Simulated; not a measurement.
The parent structure is MoP (space group P-6m2, No. 187; a = 3.2408 Å, c = 3.1954 Å).

One thing is altered: a hydrostatic pressure of 75 GPa.

Levels (PAW): PBE (420 eV, without spin-orbit coupling); r2SCAN (500 eV, spin-orbit coupling left out).

The geometry is relaxed with PBE.

- PBE pressure: 75.0 GPa

Task: Predict the pressure from r2SCAN.

Result: The pressure shrinks by 1.35 GPa, from 75.0 GPa to 73.6 GPa.

Single points use the geometry relaxed with PBE. Their cutoffs differ, which shifts pressures a little. Load acts through the strain it causes; cell and atoms are relaxed under it. No phonon test of stability was made. Competing high-pressure phases were not computed. All final runs are without spin polarisation. An odd electron count without spin: MoP.
